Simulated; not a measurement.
**HgTe: response to strain**

The parent structure is HgTe in the zinc blende structure (space group F-43m, No. 216; a = 6.6507 Å).

Strains are applied to the cell and any free atomic positions relax.

Computed with PBE, no spin-orbit coupling.

| isotropic strain (%) | pressure (GPa) |
|---|---|
| -5.31 | 8.5 |
| 0 | 0.0 |
| 0.37 | ? |
| 0.63 | -0.6 |
| 5.69 | -3.7 |

Question: Fit P = P₀ − Bδ + Cδ² with δ = (1 + ε)³ − 1 to the rows shown and predict the withheld row.

Answer: Least squares on the printed values gives P₀ = 0.1 GPa, B = 39.9 GPa, C = 106 GPa (largest residual 0.1 GPa); with the coefficients left unrounded (P₀ matters most here), this predicts -0.4 GPa, and the run gives -0.4 GPa, in agreement. B here is a coefficient of a quadratic over a wide range of strain, not the bulk modulus at zero pressure: the rows at 0 and 0.63% give a smaller slope.

The zinc blende structure is kept at every strain, though real HgTe changes phase under pressure. No phonon test of stability was made. The final runs are not spin-polarised.
